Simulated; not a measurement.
System: interstitial O in zinc-blende BN (neutral cell). Calculation: PBE, PAW (plane waves to 420 eV).

Input file:

Input:
```yaml
crystal:
  lattice:
    - [7.24967121, 0.0, 0.0]
    - [0.0, 7.24967121, 0.0]
    - [0.0, 0.0, 7.24967121]
  atoms:
    - { symbol: B, position: [-0.0004206, 0.0021673, 0.0025329] }
    - { symbol: B, position: [-0.0238243, -0.0109866, 0.5111855] }
    - { symbol: B, position: [0.0015277, 0.4995627, 0.00158] }
    - { symbol: B, position: [-0.0002498, 0.4986302, 0.4990153] }
    - { symbol: B, position: [0.503038, -0.0026433, -0.0033298] }
    - { symbol: B, position: [0.5012099, -0.0063889, 0.5025569] }
    - { symbol: B, position: [0.4980811, 0.5010165, -0.0000101] }
    - { symbol: B, position: [0.5030741, 0.50423, 0.5035482] }
    - { symbol: N, position: [0.0372626, 0.1230835, 0.3694988] }
    - { symbol: N, position: [0.1249816, 0.1250915, 0.8761679] }
    - { symbol: N, position: [0.1250058, 0.6250807, 0.3760717] }
    - { symbol: N, position: [0.1253646, 0.6250103, 0.8758936] }
    - { symbol: N, position: [0.6218815, 0.1241971, 0.3805035] }
    - { symbol: N, position: [0.6236936, 0.1248402, 0.8760672] }
    - { symbol: N, position: [0.6236579, 0.6246958, 0.3760874] }
    - { symbol: N, position: [0.6251474, 0.6249875, 0.8760178] }
    - { symbol: B, position: [-0.0148613, 0.265229, 0.2449444] }
    - { symbol: B, position: [-0.0002821, 0.2481094, 0.7498548] }
    - { symbol: B, position: [-0.0003836, 0.75161, 0.2530545] }
    - { symbol: B, position: [0.0017268, 0.7507057, 0.7502351] }
    - { symbol: B, position: [0.5027792, 0.2467239, 0.2574046] }
    - { symbol: B, position: [0.5030532, 0.2522824, 0.7557908] }
    - { symbol: B, position: [0.5027947, 0.7451915, 0.248678] }
    - { symbol: B, position: [0.4982217, 0.7487363, 0.7521177] }
    - { symbol: N, position: [0.1298078, 0.3682471, 0.1396166] }
    - { symbol: N, position: [0.1204439, 0.3666925, 0.6266145] }
    - { symbol: N, position: [0.1279578, 0.8905503, 0.1315792] }
    - { symbol: N, position: [0.1213369, 0.8764674, 0.6166924] }
    - { symbol: N, position: [0.6252441, 0.3783248, 0.1225922] }
    - { symbol: N, position: [0.6254563, 0.3777387, 0.6290033] }
    - { symbol: N, position: [0.6253384, 0.8720177, 0.1233338] }
    - { symbol: N, position: [0.6252308, 0.8715625, 0.6293716] }
    - { symbol: B, position: [0.2780713, -0.0154081, 0.2315956] }
    - { symbol: B, position: [0.2426749, 0.0037977, 0.7562821] }
    - { symbol: B, position: [0.2492209, 0.493537, 0.2569263] }
    - { symbol: B, position: [0.2492789, 0.49989, 0.7510037] }
    - { symbol: B, position: [0.7485525, -0.0021934, 0.2491186] }
    - { symbol: B, position: [0.7471793, -0.002126, 0.7566452] }
    - { symbol: B, position: [0.7470311, 0.5055904, 0.2489699] }
    - { symbol: B, position: [0.7522021, 0.5010898, 0.7520835] }
    - { symbol: N, position: [0.3889122, 0.1293121, 0.1179937] }
    - { symbol: N, position: [0.3769268, 0.124371, 0.630568] }
    - { symbol: N, position: [0.3729817, 0.6240054, 0.1245595] }
    - { symbol: N, position: [0.3731689, 0.6256571, 0.6275748] }
    - { symbol: N, position: [0.8628284, 0.1248849, 0.1138567] }
    - { symbol: N, position: [0.8635065, 0.125168, 0.6379673] }
    - { symbol: N, position: [0.8777503, 0.6263578, 0.1244221] }
    - { symbol: N, position: [0.8779047, 0.6236656, 0.6275213] }
    - { symbol: B, position: [0.2519142, 0.2470386, -0.0087586] }
    - { symbol: B, position: [0.2771386, 0.258057, 0.5198278] }
    - { symbol: B, position: [0.2490894, 0.7500344, 0.0010269] }
    - { symbol: B, position: [0.24752, 0.7504013, 0.4920062] }
    - { symbol: B, position: [0.7469754, 0.2517637, -0.0046716] }
    - { symbol: B, position: [0.748391, 0.2519369, 0.5032379] }
    - { symbol: B, position: [0.7521589, 0.7489797, 0.0000356] }
    - { symbol: B, position: [0.7471158, 0.7441417, 0.502877] }
    - { symbol: N, position: [0.3937999, 0.3884648, 0.3821609] }
    - { symbol: N, position: [0.3729908, 0.3764188, 0.8769888] }
    - { symbol: N, position: [0.3878776, 0.8655488, 0.3676805] }
    - { symbol: N, position: [0.3730769, 0.8733527, 0.8753738] }
    - { symbol: N, position: [0.8633205, 0.3867645, 0.3762689] }
    - { symbol: N, position: [0.8777735, 0.376636, 0.8746514] }
    - { symbol: N, position: [0.8629769, 0.8627628, 0.3762411] }
    - { symbol: N, position: [0.8778465, 0.8735175, 0.8772907] }
    - { symbol: O, position: [0.2242769, 0.125303, 0.3755707] }
  symmetry: { detect: false }
basis:
  ecutwfc: 420
  ecutrho_ratio: 4
  xc_grid: 2
kpoints:
  mp_grid: { grid: [2, 2, 2], shift: [0.5, 0.5, 0.5] }
hamiltonian:
  xc: pbe
  dispersion: none
  pseudopotentials: { kind: paw }
scf:
  occupations: { method: fermi_dirac, width: 0.01 }
  n_extra_bands: 14
  lower_state_search: "off"
relax:
  f_tol: 0.025
  max_steps: 70
  adjacent_minimum: "off"
  escape_saddle: false
output:
  forces: true
```

What the program printed (shortened: later set-up and iteration lines, positions, band rows, forces cut):

```
Relaxation: its limit of steps is 70 (relax.max_steps)
WARN dft: RAYON_NUM_THREADS=4 ignored (pool sized by the plan → 4); use --threads N
Pseudopotentials: kind: paw
Pseudopotential: B, paw, valence charge 3
Pseudopotential: N, paw, valence charge 5
Pseudopotential: O, paw, valence charge 6
Functional definition: PBE
Crystal: 65 atoms, lattice volume = 381.026 Å³
Basis set: ecut = 420 eV, 7441 PW (Γ), exchange–correlation on 100×100×100 points (8 copies of the dense FFT grid, shifted against one another)
Bands: 145, of which v1, the nominal top of the filled ones, is band 131 counted from 1 (130 counted from 0)
Symmetry: 1 space group operations
k-points: 4 of 8 (time reversal used)
Initial density: superposition of atomic densities (neutral atoms: chi_scale 0, normalization atom), corrected by the library's trained network
Initial wavefunctions: pseudopotential atomic-orbital guess
Eigensolver: davidson
Functional: x = pbe(κ = 0.804, μ = 0.2195149727645171), c = pbe(β = 0.06672455060314922)
SCF iter   1: F=—  HF=-17909.709135 eV  |F-HF|=—  |Δ(HF+E_count)|=         —  Δρ=1.14e-2  dr2=7.09e-1  ethr=1.77e-3  ⟨swp⟩=7.0  Hψ=2906  notcnv=0
all-band conjugate gradients solve this SCF's bands
preconditioner: auto → Resta (q_TF=auto, 2.563 Å⁻¹)
SCF iter   2: F=—  HF=-17909.537684 eV  |F-HF|=—  |Δ(HF+E_count)|=   1.71e-1  Δρ=4.86e-3  dr2=1.29e-1  ethr=2.71e-4  ⟨swp⟩=3.0  Hψ=1256  notcnv=0  defer=40
SCF iter   3: F=—  HF=-17909.502040 eV  |F-HF|=—  |Δ(HF+E_count)|=   3.56e-2  Δρ=1.75e-3  dr2=1.26e-2  ethr=4.92e-5  ⟨swp⟩=3.0  Hψ=1128  notcnv=0  defer=40
SCF iter   4: F=—  HF=-17909.497342 eV  |F-HF|=—  |Δ(HF+E_count)|=   4.70e-3  Δρ=5.72e-4  dr2=9.86e-4  ethr=4.80e-6  ⟨swp⟩=3.0  Hψ=1096  notcnv=0  defer=40
SCF iter   5: F=—  HF=-17909.497160 eV  |F-HF|=—  |Δ(HF+E_count)|=   1.82e-4  Δρ=2.02e-4  dr2=9.28e-5  ethr=3.77e-7  ⟨swp⟩=2.0  Hψ=1080  notcnv=0  defer=40
SCF iter   6: F=-17909.497162 eV  HF=-17909.497162 eV  |F-HF|=3.16e-7  |Δ(HF+E_count)|=   1.98e-6  Δρ=4.00e-5  dr2=4.45e-6  ethr=5.96e-9  ⟨swp⟩=4.0  Hψ=2168  notcnv=0
SCF 1 converged in 6 iterations: F = -17909.497162 eV  dr2 = 4.45e-6
relax step   1: F+E_penalty+E_count = -17909.49716238 eV  Δ(F+E_penalty+E_count) = +0.000e0 eV  Δτ_max = 0.0000 Å  (6 SCF iters, dr2 threshold 1.56e-5 eV, accepted)
density extrapolation: transplant  |δρ|_rms = 1.073e-1 e/Å³  SAD shift = 3.706e-2 e/Å³
SCF 2 converged in 5 iterations: F = -17910.663934 eV  dr2 = 1.18e-5
relax step   2: F+E_penalty+E_count = -17910.66393441 eV  Δ(F+E_penalty+E_count) = -1.167e0 eV  Δτ_max = 0.0628 Å  (5 SCF iters, dr2 threshold 1.00e-4 eV, accepted)
density extrapolation: transplant  |δρ|_rms = 1.072e-1 e/Å³  SAD shift = 2.166e-2 e/Å³
SCF 3 converged in 5 iterations: F = -17911.118827 eV  dr2 = 7.83e-6
relax step   3: F+E_penalty+E_count = -17911.11882745 eV  Δ(F+E_penalty+E_count) = -4.549e-1 eV  Δτ_max = 0.0744 Å  (5 SCF iters, dr2 threshold 1.00e-4 eV, accepted)
density extrapolation: transplant  |δρ|_rms = 1.072e-1 e/Å³  SAD shift = 4.777e-3 e/Å³
SCF 4 converged in 4 iterations: F = -17911.123915 eV  dr2 = 3.81e-6
relax step   4: F+E_penalty+E_count = -17911.12391526 eV  Δ(F+E_penalty+E_count) = -5.088e-3 eV  Δτ_max = 0.0109 Å  (4 SCF iters, dr2 threshold 7.55e-6 eV, accepted)
density extrapolation: transplant  |δρ|_rms = 1.073e-1 e/Å³  SAD shift = 1.403e-3 e/Å³
SCF 5 converged in 4 iterations: F = -17911.124390 eV  dr2 = 2.56e-7
relax step   5: F+E_penalty+E_count = -17911.12438993 eV  Δ(F+E_penalty+E_count) = -4.747e-4 eV  Δτ_max = 0.0044 Å  (4 SCF iters, dr2 threshold 1.36e-6 eV, accepted)
density extrapolation: transplant  |δρ|_rms = 1.073e-1 e/Å³  SAD shift = 3.696e-4 e/Å³
SCF 6 converged in 4 iterations: F = -17911.124422 eV  dr2 = 1.16e-8
relax step   6: F+E_penalty+E_count = -17911.12442181 eV  Δ(F+E_penalty+E_count) = -3.188e-5 eV  Δτ_max = 0.0009 Å  (4 SCF iters, accepted)
SCF converged after 4 iterations
Stability not checked (too_few_readings)
Free energy (F): -17911.124422 eV
Harris-Foulkes:  -17911.124422 eV  (|F-HF|=1.47e-9)
Internal energy: -17911.124422 eV  (E = F + TS)
E sigma→0 (E₀):  -17911.124422 eV
Fermi energy:    14.596567 eV
--- Per-component energies (eV) ---
  E_band       = 870.754538
  E_kinetic    = 6140.791903
  E_local      = -6014.801516  (includes V_loc(G=0)·N_el)
  E_nonlocal   = 1865.282911
  E_hartree    = 1727.996457
  E_xc         = -3067.810089
  E_vxc        = -3818.610944  (∫ρ·V_xc dr)
  E_paw        = -6768.046063  (= ΣΔE_a)
  E_vpaw       = -757.906934  (= ΣTr[D̂ρ^β])
  E_aug_tail   = 0.005908  (compensation charges beyond the density's cutoff)
  E_ewald      = -11794.543932
  E_smearing   = -0.000000  (= −TS)
  E_closure    = -0.000000  (closes the sum)
  Σ components = -17911.124422   (vs F -17911.124422, Δ=0.00e0)
  [band-id]    e_kinetic+e_local+e_nonlocal+2·e_hartree+e_vxc+e_vpaw+e_augmentation_tail = 870.754241   (vs E_band 870.754538, Δ=-2.98e-4)
--- Band table ---
  band table: none
--- Relaxed structure (6 steps of the walk, 6 accepted, 0 SCFs on fresh bases) ---
```
